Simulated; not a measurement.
A 65-atom cell of H interstitial in zinc-blende BAs, charge −1, off equilibrium (a step of a relaxation). Calculation: PBE, PAW (plane waves to 420 eV). 2×2×2 shifted k-points, no spin polarisation. The relaxation began from the geometry relaxed at the charge before, with small random moves. Other starts of this defect can end lower.

```
65
Lattice="9.619 0.000 0.000 0.000 0.000 -9.619 0.000 9.619 0.000" Properties=species:S:1:pos:R:3 pbc="T T T"
B     -0.027    -0.004    -0.006
B     -0.024     2.395    -2.402
B      2.374     2.468     0.069
B      2.194    -0.175    -2.572
As     1.174     3.597    -1.194
As     1.130     1.181    -3.641
As     3.983     1.612    -0.787
As     3.577     3.598    -3.596
B     -0.025     4.812     0.004
B     -0.058     7.191    -2.395
B      2.369     7.223    -0.008
B      2.374     4.804    -2.399
As     1.127     8.377    -1.220
As     1.167     6.005    -3.603
As     3.575     6.017    -1.195
As     3.549     8.379    -3.639
B     -0.056     0.005    -4.825
B     -0.024     2.403    -7.206
B      2.368     2.394    -4.797
B      2.374     0.004    -7.213
As     1.178     3.611    -6.001
As     1.174     1.206    -8.423
As     3.575     1.205    -6.003
As     3.573     3.645    -8.373
B     -0.032     4.802    -4.803
B     -0.033     7.217    -7.217
B      2.375     7.193    -4.825
B      2.379     4.840    -7.179
As     1.167     8.417    -6.013
As     1.177     6.018    -8.408
As     3.578     6.016    -6.002
As     3.578     8.423    -8.422
B      4.841     0.004     0.070
B      4.840     2.469    -2.396
B      7.192     2.410     0.011
B      7.175     0.003    -2.397
As     6.015     3.644    -1.197
As     5.968     1.207    -3.596
As     8.389     1.206    -1.195
As     8.388     3.611    -3.593
B      4.780     4.821     0.011
B      4.764     7.223    -2.401
B      7.182     7.224     0.004
B      7.209     4.838    -2.391
As     5.968     8.424    -1.192
As     5.981     6.018    -3.592
As     8.385     6.015    -1.192
As     8.376     8.416    -3.602
B      4.763    -0.002    -4.796
B      4.781     2.410    -7.198
B      7.183     2.404    -4.795
B      7.210     0.008    -7.179
As     5.980     3.610    -5.994
As     6.016     1.203    -8.373
As     8.387     1.207    -6.002
As     8.395     3.610    -8.409
B      4.774     4.813    -4.794
B      4.774     7.224    -7.206
B      7.172     7.216    -4.803
B      7.182     4.812    -7.207
As     5.981     8.426    -6.001
As     5.979     6.025    -8.409
As     8.385     6.015    -6.005
As     8.387     8.427    -8.408
H      2.880     0.512    -1.876
```

### Question
Which atoms (counted from 1) feel the largest forces, and how much energy is released by the end of this relaxation?

### Answer

| atom | Fx | Fy | Fz | size (eV/Å) |
|---|---|---|---|---|
| B4 | 0.12 | 0.14 | 0.11 | 0.22 |
| H65 | -0.11 | -0.11 | -0.13 | 0.20 |
Relaxation lowers the energy by 0.009 eV.
